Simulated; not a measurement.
This concerns the energy of one form of Ge2Sb2Te5 over another. The value is E(A) − E(B), in meV per atom.

A: Ge2Sb2Te5 (P-3m1), 9 atoms in the cell; this is a structure built by hand that this text hasn't matched to a measured one; metallic (partly filled levels) with PBE, k-point mesh 12×12×2 on the run's own vectors.
```yaml
crystal:
  lattice:
    - [4.23144, 0.00000, 0.00000]
    - [-2.11572, 3.66453, 0.00000]
    - [0.00000, 0.00000, 17.45762]
  atoms:
    - { symbol: Te, position: [0.33333, 0.66667, 0.78763] }
    - { symbol: Sb, position: [0.66667, 0.33333, 0.88657] }
    - { symbol: Te, position: [0.00000, 0.00000, 0.00000] }
    - { symbol: Sb, position: [0.33333, 0.66667, 0.11343] }
    - { symbol: Te, position: [0.66667, 0.33333, 0.21237] }
    - { symbol: Ge, position: [0.00000, 0.00000, 0.34089] }
    - { symbol: Te, position: [0.33333, 0.66667, 0.42286] }
    - { symbol: Te, position: [0.66667, 0.33333, 0.57714] }
    - { symbol: Ge, position: [0.00000, 0.00000, 0.65911] }
```

B: Ge2Sb2Te5 (P-3m1), 9 atoms in the cell; this is a structure built by hand that this text hasn't matched to a measured one; metallic (partly filled levels) with PBE, k-point mesh 12×12×2 on the run's own vectors.
```
CELL_PARAMETERS angstrom
      4.23226     0.00000     0.00000
     -2.11613     3.66525     0.00000
      0.00000     0.00000    16.83378
ATOMIC_POSITIONS crystal
  Te 0.00000 0.00000 0.00000
  Ge 0.66667 0.33333 0.10091
  Ge 0.33333 0.66667 0.89909
  Te 0.33333 0.66667 0.19955
  Te 0.66667 0.33333 0.80045
  Sb 0.00000 0.00000 0.31861
  Sb 0.00000 0.00000 0.68139
  Te 0.66667 0.33333 0.42128
  Te 0.33333 0.66667 0.57872
```

All numbers come from an electronic-structure code, plane waves with PAW, the program's default PAW set, cutoff 420 eV, 500 eV for r2SCAN. The structures are at rest with PBE+D3(BJ); other levels are single points on them. HSE06 runs on coarser k-point meshes, mended by the PBE difference between the two meshes. Neutral cells; Fermi-Dirac smearing of at most 0.05 eV in the solids, energies taken to zero width. The lattices are those relaxed with PBE+D3(BJ), so at other levels the solids can be strained, which adds to the spread. A dispersion term (D3(BJ), or D4 for r2SCAN) was computed beside these levels and is taken off wherever the name lacks it. Static lattices, no vibrational contributions. No structure search was made; lower ones may exist. The runs are scalar-relativistic, without spin-orbit coupling.

### Question
Predict the value from PBE.

### Answer
10 meV/atom for A less B, so Ge2Sb2Te5 (P-3m1) (B) lies lower.

### Question
How does the value move with the functional?

### Answer
| Level | value (meV/atom) | less PBE |
|---|---|---|
| r2SCAN | 6 | -4 |
| r2SCAN+D4 | 5 | -5 |
| HSE06 | 13 | 3 |

The levels span 8 meV/atom, from r2SCAN+D4 (5) to HSE06 (13).
